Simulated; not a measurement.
Consider SiC in the zinc blende structure (space group F-43m, No. 216; a = 4.3798 Å). Axes: x, y, z lie along the cube axes.

The values are results of an electronic-structure code, PBE, PAW, cutoff 420 eV, without spin-orbit coupling, not measurements.

Before the change:

* **Valley order**: X along ⟨100⟩ 1.37 eV
* **Pressure**: 0.00 GPa
* **Shortest interatomic distance**: 1.896 Å

The change: the cell is compressed by 3.00 % along z with no lateral relaxation; the atoms relax in the strained cell.

### Question
Predict the new valley order, pressure, shortest interatomic distance and energy relative to the base.

### Answer
The valley order (the lowest conduction-band minima on the path, energy above the VBM, named in the base's zone) changes from X along ⟨100⟩ 1.37 eV to X along [001] 1.03 eV; X along [100] 1.31 eV; the pressure (mean of the normal stresses, compression positive) goes from zero to 6.80 GPa; the shortest interatomic distance decreases by 0.0188 Å (1.896 Å → 1.878 Å); the energy grows by 11 meV/atom.

The levels and masses belong to the bands next to the band gap. No phonon test of stability was made.
